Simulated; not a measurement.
The Bader charge of Sc in a series of structures.

Cell A: a supercell of 72 sites of AlN (wurtzite, P6₃mc) with Sc on an Al site (4 N at 2.04–2.08 Å); spin state with PBE: run without spin, k-point mesh 3×3×2.
```
CELL_PARAMETERS angstrom
      9.38928     0.00000     0.00000
     -4.69464     8.13136     0.00000
      0.00000     0.00000    10.03480
ATOMIC_POSITIONS crystal
  Al 0.22216 0.11098 0.24958
  Al 0.10794 0.21991 0.49970
  N  0.22240 0.11146 0.44072
  N  0.11030 0.22045 0.18925
  Al 0.22217 0.11101 0.74940
  Al 0.11040 0.22100 0.99959
  N  0.22206 0.11079 0.93986
  N  0.11118 0.22248 0.69078
  Al 0.21796 0.44231 0.24685
  Al 0.10794 0.55470 0.49970
  N  0.20485 0.43576 0.43520
  N  0.11030 0.55652 0.18925
  Al 0.22090 0.44378 0.75315
  Al 0.11040 0.55607 0.99959
  N  0.22114 0.44390 0.94344
  N  0.11118 0.55537 0.69078
  Al 0.22216 0.77784 0.24958
  Al 0.11111 0.88889 0.49946
  N  0.22240 0.77760 0.44072
  N  0.11111 0.88889 0.19054
  Al 0.22217 0.77783 0.74940
  Al 0.11111 0.88889 0.99965
  N  0.22206 0.77794 0.93986
  N  0.11111 0.88889 0.68999
  Al 0.55537 0.11102 0.24984
  Al 0.44530 0.21991 0.49970
  N  0.55572 0.11119 0.44025
  N  0.44348 0.22045 0.18925
  Al 0.55589 0.11128 0.74958
  Al 0.44393 0.22100 0.99959
  N  0.55590 0.11128 0.93990
  N  0.44463 0.22248 0.69078
  Al 0.55769 0.44231 0.24685
  Sc 0.44444 0.55556 0.49493
  N  0.56424 0.43576 0.43520
  N  0.44444 0.55556 0.19440
  Al 0.55622 0.44378 0.75315
  Al 0.44444 0.55556 0.00069
  N  0.55610 0.44390 0.94344
  N  0.44444 0.55556 0.70222
  Al 0.55769 0.78204 0.24685
  Al 0.44530 0.89206 0.49970
  N  0.56424 0.79515 0.43520
  N  0.44348 0.88970 0.18925
  Al 0.55622 0.77910 0.75315
  Al 0.44393 0.88960 0.99959
  N  0.55610 0.77886 0.94344
  N  0.44463 0.88882 0.69078
  Al 0.88898 0.11102 0.24984
  Al 0.77778 0.22222 0.49896
  N  0.88881 0.11119 0.44025
  N  0.77778 0.22222 0.19057
  Al 0.88872 0.11128 0.74958
  Al 0.77778 0.22222 0.99974
  N  0.88872 0.11128 0.93990
  N  0.77778 0.22222 0.68988
  Al 0.88898 0.44463 0.24984
  Al 0.78009 0.55470 0.49970
  N  0.88881 0.44428 0.44025
  N  0.77955 0.55652 0.18925
  Al 0.88872 0.44411 0.74958
  Al 0.77900 0.55607 0.99959
  N  0.88872 0.44410 0.93990
  N  0.77752 0.55537 0.69078
  Al 0.88902 0.77784 0.24958
  Al 0.78009 0.89206 0.49970
  N  0.88854 0.77760 0.44072
  N  0.77955 0.88970 0.18925
  Al 0.88899 0.77783 0.74940
  Al 0.77900 0.88960 0.99959
  N  0.88921 0.77794 0.93986
  N  0.77752 0.88882 0.69078
```

Cell B: a supercell of 72 sites of AlN (wurtzite, P6₃mc) with Sc off the lattice sites (6 N at 2.15–2.36 Å and 6 Al at 2.30–2.47 Å); an odd number of electrons; spin state with PBE: net moment 2.9 μB a cell, k-point mesh 3×3×2.
```
CELL_PARAMETERS angstrom
      9.38928     0.00000     0.00000
     -4.69464     8.13136     0.00000
      0.00000     0.00000    10.03480
ATOMIC_POSITIONS crystal
  Al 0.22202 0.11071 0.25080
  Al 0.10992 0.22163 0.49921
  N  0.22187 0.11040 0.44204
  N  0.10928 0.22131 0.19576
  Al 0.20814 0.08295 0.73569
  Al 0.10812 0.22073 0.00773
  N  0.21387 0.09440 0.93399
  N  0.11143 0.22238 0.69038
  Al 0.22202 0.44464 0.25080
  Al 0.10907 0.55759 0.49179
  N  0.22187 0.44480 0.44204
  N  0.11100 0.55566 0.19109
  Al 0.20814 0.45852 0.73569
  Al 0.10917 0.55750 0.00043
  N  0.21387 0.45280 0.93399
  N  0.10367 0.56299 0.68016
  Al 0.22356 0.77845 0.24743
  Al 0.10907 0.88482 0.49179
  N  0.22453 0.77893 0.43631
  N  0.11100 0.88867 0.19109
  Al 0.22231 0.77782 0.74987
  Al 0.10917 0.88500 0.00043
  N  0.22153 0.77743 0.93992
  N  0.10367 0.87401 0.68016
  Al 0.55665 0.11002 0.25149
  Al 0.44504 0.22163 0.49921
  N  0.55612 0.11055 0.44175
  N  0.44536 0.22131 0.19576
  Al 0.55523 0.11143 0.75218
  Al 0.44594 0.22073 0.00773
  N  0.55581 0.11086 0.94232
  N  0.44429 0.22238 0.69038
  Al 0.55595 0.44464 0.25080
  Al 0.44504 0.55675 0.49921
  N  0.55627 0.44480 0.44204
  N  0.44536 0.55739 0.19576
  Al 0.58371 0.45852 0.73569
  Al 0.44594 0.55855 0.00773
  N  0.57227 0.45280 0.93399
  N  0.44429 0.55524 0.69038
  Al 0.55665 0.77996 0.25149
  Al 0.44454 0.88894 0.50072
  N  0.55612 0.77890 0.44175
  N  0.44519 0.88926 0.19033
  Al 0.55523 0.77714 0.75218
  Al 0.44398 0.88866 0.99977
  N  0.55581 0.77828 0.94232
  N  0.44407 0.88870 0.69158
  Al 0.88670 0.11002 0.25149
  Al 0.77773 0.22212 0.50072
  N  0.88777 0.11055 0.44175
  N  0.77741 0.22148 0.19033
  Al 0.88953 0.11143 0.75218
  Al 0.77801 0.22269 0.99977
  N  0.88838 0.11086 0.94232
  N  0.77796 0.22260 0.69158
  Al 0.88822 0.44310 0.24743
  Al 0.78185 0.55759 0.49179
  N  0.88773 0.44214 0.43631
  N  0.77799 0.55566 0.19109
  Al 0.88884 0.44435 0.74987
  Al 0.78167 0.55750 0.00043
  N  0.88923 0.44514 0.93992
  N  0.79266 0.56299 0.68016
  Al 0.88822 0.77845 0.24743
  Al 0.77773 0.88894 0.50072
  N  0.88773 0.77893 0.43631
  N  0.77741 0.88926 0.19033
  Al 0.88884 0.77782 0.74987
  Al 0.77801 0.88866 0.99977
  N  0.88923 0.77743 0.93992
  N  0.77796 0.88870 0.69158
  Sc 0.33333 0.33333 0.84274
```

All numbers come from an electronic-structure code, plane waves with PAW, its PAW set soft_1, cutoff 420 eV. The structures are at rest with PBE, within the held lattices. Neutral cells; Fermi-Dirac smearing of at most 0.05 eV in the solids, energies taken to zero width. Larger cells are relaxed from a start prepared with the learned potential CHGNet, on a coarser mesh till forces fall under 0.03 eV/Å, which some starts already meet. The structures are the rest points that the relaxations reached, not proven lowest. Spin states are those reached from the starting moments, not proven ground states. No correction for cell size. A dispersion term ran beside these levels; it doesn't touch the electrons. Electrons of density maxima off the nuclei are shared among the atoms. Mean over the atoms, with the range where they differ; positive means electrons lost.

Question: Predict the Bader charge of Sc (e) of each cell with PBE.

Answer: 
```tsv
cell	PBE
A	1.81
B	0.70
```

With PBE the value of A exceeds that of B by 1.11 e.
